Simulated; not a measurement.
# Several settings converged on ZnTe (R3m, 2 atoms in the cell)

```
ZnTe
1.0
    0.00000     3.04085     3.04085
    3.04085     0.00000     3.04085
    3.04085     3.04085     0.00000
Zn Te
1 1
Direct
  0.00475   0.00475   0.00475
  0.25000   0.25000   0.25000
```

Base method: PBE, PAW files (plane waves).

Base settings: basis.ecutwfc = 30.9 Ry; kpoints.mp_grid.grid = 7 7 7; hamiltonian.xc = pbe; hamiltonian.pseudopotentials = {kind: paw} (the program's default PAW files); scf.occupations.method = fermi_dirac; scf.occupations.width = 0.0037 Ry.

The count of work is k-points × plane waves × bands × iterations; it is no time. 

**The cutoff for other potential files**

Level: DFT, PBE, plane waves, harder PAW files (source: dft).

In this ladder: hamiltonian.pseudopotentials = {kind: paw, source: dft}.

The second cell is the first with its lattice scaled by 0.98.

The mesh stays at the base's, so the ladder's end is converged at best in this setting alone.

The first pressure column holds the program's estimate of the finite-basis (Pulay) stress, which hides part of the cutoff error; the other is without it.

Only quantities that move along the ladder and can be compared are tabulated.

```tsv
basis.ecutwfc	free energy less the last step's (meV/atom)	energy of the compressed cell less the first (meV/atom)	pressure (GPa)	pressure without the Pulay estimate (GPa)	largest difference of a force vector from the last step's (eV/Å)	count of work / last
21.7 Ry	23656.52	-53.53	5.03	-618.15	0.135	0.12
26.8 Ry	4429.11	-5.14	2.07	-152.48	0.009	0.17
33.8 Ry	309.96	45.40	2.43	-14.60	0.004	0.20
41.2 Ry	6.53	42.89	2.38	1.73	0.000	0.27
48.5 Ry	0.58	42.89	2.39	2.38	0.000	0.34
58.1 Ry	0.26	42.89	2.39	2.39	0.000	0.44
72.8 Ry	0.12	42.88	2.39	2.38	0.000	0.64
97 Ry	0.00	42.88	2.39	2.38	0.000	1.0
```

Coarsest basis.ecutwfc that holds the free energy within 2 meV/atom of the last step, with all finer ones: 48.5 Ry, at 0.34 of the last step's count of work; the step before is off by 6.5 meV/atom.

Coarsest basis.ecutwfc that holds the pressure within 0.05 GPa of the last step, with all finer ones: 33.8 Ry, at 0.20 of the last step's count of work; the step before is off by 0.32 GPa.

Coarsest basis.ecutwfc that holds the pressure without the Pulay estimate within 0.1 GPa of the last step, with all finer ones: 48.5 Ry, at 0.34 of the last step's count of work; the step before is off by 0.65 GPa.

The energy difference between the two cells stays within 1 meV/atom of the last step's from 41.2 Ry on, the total only from 48.5 Ry on: much of the error is common to both cells and cancels.

At the lowest cutoff the pressure without the Pulay estimate lies 621 GPa under the last step's, the usual sign of Pulay stress in an incomplete plane-wave basis.

**The density cutoff**

The second cell is the first with its lattice scaled by 0.98.

The mesh stays at the base's, so the ladder's end is converged at best in this setting alone.

Only quantities that move along the ladder and can be compared are tabulated.

| basis.ecutrho_ratio | free energy less the last step's (meV/atom) | energy of the compressed cell less the first (meV/atom) | pressure (GPa) |
|---|---|---|---|
| 2 | -5.64 | 42.18 | 2.59 |
| 3 | -0.08 | 42.75 | 2.38 |
| 4 | 0.00 | 42.76 | 2.37 |
| 5 | 0.00 | 42.76 | 2.37 |
| 6 | 0.00 | 42.76 | 2.37 |
| 8 | 0.00 | 42.76 | 2.37 |
| 10 | 0.00 | 42.76 | 2.37 |
| 12 | 0.00 | 42.76 | 2.37 |
| 16 | 0.00 | 42.76 | 2.37 |

Coarsest basis.ecutrho_ratio that holds the energy of the compressed cell less the first within 0.2 meV/atom of the last step, with all finer ones: 3; the step before is off by 0.58 meV/atom.

Coarsest basis.ecutrho_ratio that holds the free energy within 5 meV/atom of the last step, with all finer ones: 3; the step before is off by 5.6 meV/atom.

Coarsest basis.ecutrho_ratio that holds the pressure within 0.05 GPa of the last step, with all finer ones: 3; the step before is off by 0.21 GPa.

The energy difference between the two cells stays within 1 meV/atom of the last step's from 2 on, the total only from 3 on: much of the error is common to both cells and cancels.

On the base run: the starting cell has typed, rounded lattice constants, without a prior relaxation at this level. Its lattice was rescaled by up to half a per cent. One atom was moved a little off its site on purpose.

Keys are those of the program.
